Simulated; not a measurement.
A stack in vacuum: 6 layers of PtS2, started at antiparallel, shifted by (2/3,1/3) (PtS2 octahedral (1T); facing atoms over hollows or bridges).

These are PBE+D3(BJ) (plane waves to 420 eV, PAW) values and carry that method's errors. Spin–orbit coupling is left out; PBE gaps are too small against experiment. Its k-point mesh 9×9×1, Fermi–Dirac width 0.01 eV. A dipole correction is on.

Q: Predict its spacing and gap.

A: 
- gap between facing atomic planes: 2.66, 2.65, 2.65, 2.65, 2.66 Å
- step of the vacuum level across the stack (top less bottom): +0.63 eV
- PBE gap over the mesh and listed points off it: 0.58 eV, indirect (lowest direct gap 0.77 eV)
- valence and conduction edges under the vacuum level of the lower face: 5.17 and 4.59 eV
